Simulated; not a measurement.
**Point defects in GaN**

Start from a 24-atom supercell of GaN in the wurtzite structure (space group P6_3mc, No. 186; a = 3.183 Å, c = 5.186 Å) at its relaxed geometry.

One neutral defect a cell, atoms relaxed at fixed cell. Displacements are counted after taking out the common shift of the host atoms.

Calculations: DFT with PBEsol, PAW potentials and a 420 eV plane-wave cutoff, no spin-orbit coupling, earlier PAW set.

```csv
change,gap of the supercell,pressure,largest displacement of a host atom from its site in the perfect cell
perfect supercell,1.88 eV,0.0 GPa,–
"P on a N site, symmetric start",1.42 eV,10.1 GPa,0.29 Å
"H interstitial (started 1.77 Å from the nearest host atom), symmetric start",0.24 eV,1.7 GPa,0.03 Å
"N interstitial (started 1.87 Å from the nearest host atom), symmetric start",0.20 eV,6.2 GPa,0.11 Å
"Ga vacancy, symmetric start",zero,1.7 GPa,0.21 Å
Cu on a Ga site,zero,-0.1 GPa,[?]
```

Problem. What belongs in the blanks?

Solution. 
- Cu on a Ga site, largest displacement of a host atom from its site in the perfect cell: 0.04 Å

The magnetic state is the one reached from the starting moments; the real material's order can differ, and small cells can't hold many antiferromagnetic ones. In so small a cell the defect repeats every few ångströms: this is an ordered compound, not a dilute defect. A case with no gap was solved on a k-mesh chosen for an insulator, which is coarse for it. Defects with a symmetric start began with the host atoms on their perfect sites, though the supercell's shape left no symmetry to hold them, and may have stopped short of the lowest structure; the others started slightly shaken. The N interstitial did stop short: it stayed in the open space of the lattice, while its stable form is a split interstitial, where two N atoms share one N site. Seeded moments were not kept for P on a N site. The two interstitial cells are magnetic (1 μB with H, 3 μB with N), and their small gaps can join edges of opposite spin (spin-flip gaps).
